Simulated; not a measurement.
## AlP (R3m): band-edge transport data

Consider the following.

```
AlP
1.0
    0.01360     2.74941     2.74941
    2.74941     0.01360     2.74941
    2.74941     2.74941     0.01360
Al P
1 1
Direct
  0.99965   0.99965   0.99965
  0.75035   0.75035   0.75035
```

Method: r2SCAN with spin-orbit coupling, rigid bands (plane waves, PAW). Condition of this run: uniaxial stress along [111] of -1 GPa (compression positive) (the target of the relaxation). Cell: cell and atoms relaxed with r2SCAN, then loaded as said.

| Quantity | Result |
|---|---|
| band gap | 1.89 eV |
| electron conductivity mass (300 K, dilute) | 0.34 mₑ |
| hole conductivity mass (300 K, dilute) | 0.67 mₑ |
| effective density of states N_c (300 K) | 1.7e19 cm⁻³ |
| effective density of states N_v (300 K) | 3.5e19 cm⁻³ |
| density-of-states mass, electrons | 0.78 mₑ |
| density-of-states mass, holes | 1.25 mₑ |
| Seebeck coefficient, n-type 1e19 cm⁻³, 300 K | -264 μV/K |
| best n-type power factor at 300 K for τ = 10 fs (best axis; densities from 1e16 to 1e21 cm⁻³ tried, whether or not they can be reached) | 7.9 μW/(cm·K²) at 1e20 cm⁻³ |
| Seebeck coefficient, p-type 1e19 cm⁻³, 300 K | 381 μV/K |
| best p-type power factor at 300 K for τ = 10 fs (best axis; densities from 1e16 to 1e21 cm⁻³ tried, whether or not they can be reached) | 21 μW/(cm·K²) at 3e20 cm⁻³ |

Rigid bands; masses and Seebeck coefficients take one relaxation time τ for all states and one kind of carrier; polarons and phonon drag are left out.
